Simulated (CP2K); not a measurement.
Worked example: self-consistent single point of ZnCu2GeS4 (I-4, 8 atoms in the cell) in CP2K.

Method of the run: PBE, GPW, DZVP-MOLOPT-SR-GTH basis, GTH-PBE potentials (GTH_POTENTIALS) in CP2K 2026.2.

The change in words: lattice scaled by 0.98. Reference geometry:
```
ZnCu2GeS4
1.0
    6.58717     0.00000     0.00000
    2.20488     6.20720     0.00000
   -4.39603    -3.10360     3.79914
Cu Zn Ge S
2 1 1 4
Cartesian
  0.00000   0.00000   0.00000
  3.29359   0.00000   1.89957
  1.10244   3.10360   1.89957
  4.39603   3.10360   0.00000
  3.27284   2.30597   1.94896
 -1.12757  -0.79142   1.85018
  4.39736   5.49027   0.00380
  2.24944  -0.79763   3.79534
```

Reference input (self-consistent single point, DFT PBE, GPW, DZVP-MOLOPT-SR-GTH basis, GTH-PBE potentials (GTH_POTENTIALS)): CUTOFF = 600 Ry; REL_CUTOFF = 60 Ry; SMEAR/METHOD = GAUSSIAN; SIGMA = 0.1 eV; KPOINTS/SCHEME = MONKHORST-PACK 4 4 4; GAMMA_CENTERED = T; XC_FUNCTIONAL = PBE; Cu/BASIS_SET = DZVP-MOLOPT-SR-GTH-q11; Cu/POTENTIAL = GTH-PBE-q11; Zn/BASIS_SET = DZVP-MOLOPT-SR-GTH-q12; Zn/POTENTIAL = GTH-PBE-q12; Ge/BASIS_SET = DZVP-MOLOPT-SR-GTH-q4. This run's input differs from it in these lines:

```diff
@@ -63,4 +63,4 @@
     &CELL
-      ABC 6.58717400 6.58717312 6.58717407
-      ALPHA_BETA_GAMMA 131.86378437 131.86379167 70.44424400
+      ABC 6.45543000 6.45542989 6.45543019
+      ALPHA_BETA_GAMMA 131.86378970 131.86379013 70.44423814
       PERIODIC XYZ
```

Output, abridged:

```
 SCF WAVEFUNCTION OPTIMIZATION

  Step     Update method      Time    Convergence         Total energy    Change
     1 NoMix/Diag. 0.30E+00      -     1.50458869      -201.9718397345 -2.02E+02
     2 Broy./Diag. 0.30E+00      -     0.46490781      -203.3244787277 -1.35E+00
     3 Broy./Diag. 0.30E+00      -     0.15031276      -200.6871103590  2.64E+00
     4 Broy./Diag. 0.30E+00      -     0.13980570      -201.5726735064 -8.86E-01
     5 Broy./Diag. 0.30E+00      -     0.06527392      -201.8890652198 -3.16E-01
     6 Broy./Diag. 0.30E+00      -     0.03552634      -201.5177690615  3.71E-01
   [... 4 lines left out ...]
    11 Broy./Diag. 0.30E+00      -     0.00006792      -201.6754052735 -7.75E-04
    12 Broy./Diag. 0.30E+00      -     0.00005125      -201.6752221488  1.83E-04
    13 Broy./Diag. 0.30E+00      -     0.00000478      -201.6754405260 -2.18E-04
    14 Broy./Diag. 0.30E+00      -     0.00000056      -201.6754144473  2.61E-05
  *** SCF run converged in    14 steps ***

  Overlap energy of the core charge distribution:               0.00000004127898
  Self energy of the core charge distribution:               -313.53241910369957
  Core Hamiltonian energy:                                     92.97290522744996
  Hartree energy:                                              53.76440094775096
  Exchange-correlation energy:                                -34.88028978978819
  Smearing free energy correction:                             -0.00001177065648
  Fermi energy:                                                 0.18978076289752

  Total energy:                                              -201.67541444726913
  Total energy (extrapolated to sigma->0):                   -201.67540856194088

                     Mulliken Population Analysis

   [... lines left out ...]

 STRESS| Analytical stress tensor [bar]
 STRESS|                        x                   y                   z
 STRESS|      x        4.18311591683E+04  -2.00415813398E+03  -1.09003432353E+01
 STRESS|      y       -2.00415813398E+03   4.32548114816E+04  -7.68763026656E+00
 STRESS|      z       -1.09003432353E+01  -7.68763026656E+00   4.46671872603E+04
 STRESS| 1/3 Trace                                             4.32510526367E+04
```

The run converged in 14 iterations. Against the reference run the free energy goes up by 12.7 meV/atom, the pressure goes from -0.47 to 4.33 GPa and the largest force goes from 0.858 to 0.974 eV/Å.

The starting cell was generated: these elements placed on a structure prototype, without a prior relaxation; it need not be a known phase or ordering of this composition. Its lattice was rescaled by a random factor within 2.5 % of one. For this run, on top of that: lattice scaled by 0.98. Spin polarisation is off. Values carry the incompleteness of an atom-centred basis. With a pressure of about 4 GPa the cell is away from its equilibrium volume at this level. The run gives no clean gap (levels at the Fermi energy touch, overlap or are partly filled at this smearing), which alone does not show that the compound is a metal.

Cost on one core of a shared machine: roughly 2 min.
